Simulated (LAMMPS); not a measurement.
Quenches with several potentials: a melt of Al (fcc), cooled from 1400 K to 300 K at 3e+12 K/s, at zero pressure.

Interatomic potentials used:
- EAM-type AlCu.eam.alloy: classical MD, pair style eam/alloy, file AlCu.eam.alloy (LAMMPS); Cai and Ye, Phys Rev B, 54, 8398-8410 (1996)
- EAM-type AlFe_mm.eam.fs: classical MD, pair style eam/fs, file AlFe_mm.eam.fs (LAMMPS); Mendelev, Srolovitz, Ackland and Han, J Mater Res 20, 208-218 (2005)
- EAM-type Al_jnp.eam: classical MD, pair style eam, file Al_jnp.eam (LAMMPS); Jacobsen, Norskov and Puska, Phys Rev B, 35, 7423 (1987)
- EAM-type Al_mm.eam.fs: classical MD, pair style eam/fs, file Al_mm.eam.fs (LAMMPS)
- EAM-type Al_zhou.eam.alloy: classical MD, pair style eam/alloy, file Al_zhou.eam.alloy (LAMMPS); Zhou et al, Acta Mater, 49, 4005 (2001)
- EAM-type NiAlH_jea.eam.alloy: classical MD, pair style eam/alloy, file NiAlH_jea.eam.alloy (LAMMPS); Moody and Baskes, Modell Sim Mater Sci Eng, 3, 289-307 (1995)
- MEAM AlSiMgCuFe.meam: classical MD, pair style meam, file AlSiMgCuFe.meam (LAMMPS); Jelinek, Groh, Horstemeyer, Houze, Kim, Wagner, Moitra and Baskes, Phys Rev B, 85, 245102 (2012)
- MEAM MoCoNiVFeAlCr_2nn.meam: classical MD, pair style meam, file MoCoNiVFeAlCr_2nn.meam (LAMMPS); Wang, J., Kwon, H., Kim, H.S. et al. A neural network model for high entropy alloy design. npj Comput Mater 9, 60 (2023).
- bond-order AlCu.bop.table: classical MD, pair style bop, file AlCu.bop.table (LAMMPS); Zhou, Ward, and Foster, Phys. Chem. Chem. Phys., under consideration

| potential | state | density | coordination number | most common Al-Al-Al angle | energy above the crystal | rough cost (ms per atom and simulated ps) |
|---|---|---|---|---|---|---|
| bond-order AlCu.bop.table | glass | 2.66 g/cm³ (one sample) | 12.1 (counted to 3.58 Å) | at the 3° bin centred on 55.5°, after smoothing over three bins (mean of all 96°) | 0.029 eV/atom | 10 to 30 |
| EAM-type AlCu.eam.alloy | crystallised | 2.58 g/cm³ (one sample) | 12.4 (counted to 3.62 Å) | at the 3° bin centred on 58.5°, after smoothing over three bins (mean of all 97°) | - | 1 to 3 |
| EAM-type AlFe_mm.eam.fs | glass | 2.58 g/cm³ (one sample) | 13.0 (counted to 3.78 Å) | at the 3° bin centred on 58.5°, after smoothing over three bins (mean of all 96°) | 0.075 eV/atom | 1 to 3 |
| EAM-type Al_jnp.eam | crystallised | 2.76 g/cm³ (one sample) | 12.0 (counted to 3.42 Å) | at the 3° bin centred on 58.5°, after smoothing over three bins (mean of all 97°) | 0.015 eV/atom | 0.3 to 1 |
| EAM-type Al_mm.eam.fs | partly crystallised | 2.54 g/cm³ (one sample) | 12.5 (counted to 3.66 Å) | at the 3° bin centred on 58.5°, after smoothing over three bins (mean of all 96°) | 0.080 eV/atom | 1 to 3 |
| EAM-type Al_zhou.eam.alloy | glass | 2.49 g/cm³ (one sample) | 12.8 (counted to 3.78 Å) | at the 3° bin centred on 58.5°, after smoothing over three bins (mean of all 96°) | 0.051 eV/atom | 1 to 3 |
| EAM-type NiAlH_jea.eam.alloy | liquid | 2.38 g/cm³ (one sample) | 11.7 (counted to 3.74 Å) | at the 3° bin centred on 55.5°, after smoothing over three bins (mean of all 96°) | 0.038 eV/atom | 0.3 to 1 |
| MEAM AlSiMgCuFe.meam | glass | 2.42 g/cm³ (one sample) | 9.5 (counted to 3.46 Å) | at the 3° bin centred on 58.5°, after smoothing over three bins (mean of all 99°) | -0.014 eV/atom | 3 to 10 |
| MEAM MoCoNiVFeAlCr_2nn.meam | glass | 2.56 g/cm³ (one sample) | 10.9 (counted to 3.46 Å) | at the 3° bin centred on 58.5°, after smoothing over three bins (mean of all 97°) | 0.083 eV/atom | 10 to 30 |

The cells differ in size: 108 atoms for AlCu.bop.table, 500 for the two MEAM potentials, 864 for Al_zhou.eam.alloy and 2048 for the others. Whether a single short quench freezes to a crystal or a glass can depend on this as well as on the potential.

Energies above the crystal compare the quenched cell and fcc Al, both relaxed to 0 K. The negative value for AlSiMgCuFe.meam means that this potential puts a disordered structure below fcc, which is a failure of the potential: real Al is fcc.

Costs are rough: whole-run CPU time with set-up and analysis, from shared machines, in bands a factor of about three wide.

Caution (rows EAM-type AlCu.eam.alloy; EAM-type Al_jnp.eam; EAM-type Al_mm.eam.fs): the cell keeps the atom count and shape of the starting crystal, which eases freezing.

Caution: the potential EAM-type AlFe_mm.eam.fs is made for dilute Fe in Al.

Caution: the potential EAM-type NiAlH_jea.eam.alloy is made for Ni, Ni3Al and hydrogen in them.
